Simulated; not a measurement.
Base system: TiO2 in the rutile structure (space group P4_2/mnm, No. 136; a = 4.5912 Å, c = 2.9391 Å). Axes: x, y, z lie along a, b, c of the conventional cell.

Modification: compressive biaxial strain of 1.30 % in the plane normal to [001], as in epitaxy on a mismatched substrate; the out-of-plane cell vector and the atoms relax.

Levels (PAW): PBEsol (420 eV, scalar-relativistic without spin-orbit coupling); r2SCAN (500 eV, spin-orbit coupling left out); HSE06 (420 eV, no SOC).

At the geometry relaxed with PBEsol, these levels gave the following band gaps, in shuffled order: (a) 3.42 eV, (b) 2.24 eV, (c) 1.86 eV.

Match each gap to its level.

(a) HSE06; (b) r2SCAN; (c) PBEsol.

Single points use the geometry relaxed with PBEsol. No phonon test of stability was made. All final runs are without spin polarisation.
